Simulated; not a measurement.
**(GaSb)3/(InAs)3 zinc blende (001) superlattice on GaSb**

A (001) superlattice of 3 double layers of GaSb and 3 of InAs (both in the zinc blende type), in-plane lattice that of GaSb; the cell holds Ga3Sb3In3As3; its two interfaces are unlike, and offsets are their mean.

The numbers are results of PBE (plane waves to 420 eV, PAW), not measurements. Spin–orbit coupling is left out; with elements this heavy it can move edges by tenths of an eV. Its k-point mesh 7×7×2, Fermi–Dirac width 0.01 eV. The gap is only an upper bound: its valence edge lies on the mesh point next to Γ, and between the sampled points the bands may come closer or cross, which would make this a semimetal in PBE. PBE also closes the gap of bulk InAs, which is a semiconductor in measurement.

```
Quantity                                                                                Result
-----------------------------------------------------------------------  ---------------------
period                                                                                 18.55 Å
in-plane lattice vector                                                                4.400 Å
strain of bulk InAs held on this lattice, in plane and along the normal  +0.57 %, then -0.71 %
PBE gap of the superlattice over the mesh and listed points off it                     0.06 eV
```

```yaml
crystal:
  lattice:
    - [4.39963, 0.00000, 0.00000]
    - [0.00000, 4.39963, 0.00000]
    - [0.00000, 0.00000, 18.54632]
  atoms:
    - { symbol: Ga, position: [0.00000, 0.00000, 0.99482] }
    - { symbol: Sb, position: [0.50000, 0.00000, 0.07822] }
    - { symbol: Ga, position: [0.50000, 0.50000, 0.16159] }
    - { symbol: Sb, position: [0.00000, 0.50000, 0.24512] }
    - { symbol: Ga, position: [0.00000, 0.00000, 0.32894] }
    - { symbol: Sb, position: [0.50000, 0.00000, 0.41169] }
    - { symbol: In, position: [0.50000, 0.50000, 0.50757] }
    - { symbol: As, position: [0.00000, 0.50000, 0.59034] }
    - { symbol: In, position: [0.00000, 0.00000, 0.67361] }
    - { symbol: As, position: [0.50000, 0.00000, 0.75635] }
    - { symbol: In, position: [0.50000, 0.50000, 0.83925] }
    - { symbol: As, position: [0.00000, 0.50000, 0.92279] }
```
